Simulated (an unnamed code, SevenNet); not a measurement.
For B₂O₃ (P3₁21, No. 152), the machine-learned potential SevenNet-l3i5 (trained on PBE and PBE+U data) gives:

* **lattice constant a**: 4.403 Å
* **lattice parameter c**: 8.879 Å

Question: What does r²SCAN+rVV10 in the unnamed code (plane waves, PAW) give for the same quantities?

Answer: 
- lattice constant a: 4.324 Å (drops by 1.8 %)
- lattice parameter c: 8.222 Å (shrinks by 7.4 %)

Changes are worked out from the printed values.

Unless a cell is named, each level is at its own relaxed cell (SevenNet-l3i5 9.94, r²SCAN+rVV10 8.88 Å³/atom).

The unnamed code's density-functional and Hartree–Fock values are scalar-relativistic unless marked +SOC, with PAW data made under PBE.

The unnamed code is a first-principles code.
